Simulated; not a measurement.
Abridged output:

```
Relaxation: its limit of steps is 50 (relax.max_steps)
Pseudopotential: Zr, paw, valence charge 12
Pseudopotential: B, paw, valence charge 3
Crystal: 3 atoms, lattice volume = 30.847 Å³
Basis set: ecut = 420 eV, 579 PW (Γ), exchange–correlation on 48×48×48 points (8 copies of the dense FFT grid, shifted against one another)
Bands: 13, of which v1, the nominal top of the filled ones, is band 9 counted from 1 (8 counted from 0)
Symmetry: 4 space group operations
k-points: 1859 of 7056
Functional: x = pbe(κ = 0.804, μ = 0.2195149727645171), c = pbe(β = 0.06672455060314922)
SCF iter   1: F=—  HF=-4498.712939 eV  |F-HF|=—  |Δ(HF+E_count)|=         —  Δρ=1.53e-3  dr2=6.01e-4  ethr=1.77e-3  ⟨swp⟩=4.8  Hψ=117387  notcnv=0
SCF iter   2: F=—  HF=-4498.712911 eV  |F-HF|=—  |Δ(HF+E_count)|=   2.77e-5  Δρ=9.24e-4  dr2=3.21e-4  ethr=3.34e-6  ⟨swp⟩=2.2  Hψ=52585  notcnv=0
SCF 1 converged in 8 iterations: F = -4498.712896 eV  dr2 = 1.77e-10
relax step   1: F+E_penalty+E_count = -4498.71289565 eV  Δ(F+E_penalty+E_count) = +0.000e0 eV  max|allowed force component| = 3.135e-3 eV/Å  Δτ_max = 0.0000 Å  (8 SCF iters, accepted)
SCF converged after 8 iterations
Free energy (F): -4498.712896 eV
Internal energy: -4498.703664 eV  (E = F + TS)
E sigma→0 (E₀):  -4498.708280 eV
Entropy (-TS):   -0.009232 eV (-3.077 meV/atom)
Fermi energy:    15.758927 eV
--- Forces (eV/Å), atoms counted from 1 ---
  atom   1  Zr     0.00000000     0.00000000    -0.00000000
  atom   2  B      0.00000000     0.00313514     0.00000000
  atom   3  B      0.00000000    -0.00313514    -0.00000000
--- Stress (GPa, compression-positive) ---
        0.201036       0.000000      -5.715226
        0.000000       0.042255      -0.000000
       -5.715226      -0.000000       0.233001
  P = ⅓ Tr σ = 0.1588 GPa (1.588 kbar)
--- Relaxed structure (1 steps of the walk, 1 accepted, 0 SCFs on fresh bases) ---
  atoms:
    - { symbol: Zr, position: [0.0, 0.0, 0.0] }
    - { symbol: B, position: [0.6666666666500001, 0.3333333333, 0.49999999999999994] }
    - { symbol: B, position: [0.33333333334999987, 0.6666666667, 0.49999999999999994] }
```

Q: What was computed, and what are the main results?

A: ZrB2, 3 atoms in the cell, with PBE (plane waves to 420 eV, PAW, no SOC). The last SCF converged to F = -4498.712896 eV, or -1499.5710 eV per atom, at a pressure of 0.16 GPa. The total energy compares only with runs of the same code, potentials and settings.

The cells carry an imposed strain or load. Stability against distortions was not tested. All final runs are without spin polarisation. The cell was made from ZrB$_{2}$ (space group P6/mmm, No. 191) by this change: tensor shear ε_xz = +1.14 %.

Keys are those of the program.
